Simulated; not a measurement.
Consider PbS in the rock salt structure (space group Fm-3m, No. 225; a = 5.9027 Å). Axes: x, y, z lie along the cube axes.

Calculations: PBEsol, without spin-orbit coupling.

A first run, uniaxial strain ε_xx = +0.72 %, gives secant values C11 ≈ 140 GPa and C12 ≈ 16 GPa from its stress. A second run applies biaxial strain −0.98 %, plane normal [001].

### Question
What does linear elasticity predict for −ε⊥/ε∥ in the second run, and what does the run give?

### Answer
Linear elasticity: 2 C12/C11 = 0.23. The run gives 0.21; the small difference comes from the rounding of C11 and C12, nonlinear terms at these strains and numerical noise.

Relaxations keep the symmetry of their start, so a distortion to a lower symmetry or another phase is not found.
